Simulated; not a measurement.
Slabs of growing thickness of the unreconstructed (100) surface of rock-salt TiC (top plane C + Ti, bottom plane C + Ti), cut through 2 bonds a cell: one cell (area 9.388 Å²), one k-mesh (12x12x1), Fermi-Dirac smearing 0.1 eV, no spin, all atoms relaxed, both faces alike. ε = E − N × (-1376.06 eV), an offset taken to keep the numbers short.

Calculation: PBE (plane waves to 420 eV, PAW).

```csv
atoms N,ε (eV),work function (eV)
8,1.337,4.45
10,1.166,4.57
12,0.996,4.54
14,0.849,4.56
16,0.690,4.53
20,0.388,4.50
24,?,4.50
```

Q: Fit ε = 2Aγ + N δ to the rows given, find the surface energy γ and predict ε for the thickest slab.

A: Least squares gives δ = -0.0788 eV an atom and an intercept of 1.955 eV, so γ = 1.955/(2 × 9.388) eV/Å² × 16.02 = 1.67 J/m². For N = 24: 1.955 + 24 × (-0.0788) = 0.064 eV; the run gave 0.087 eV, 0.023 eV from the prediction. Against a separate bulk run in a cell laid along the same planes the thickest slab gives γ = 1.63 J/m².

Left out: N = 4, N = 6 (under 5 Å); 3 runs of this family that did not converge or found no flat vacuum level.
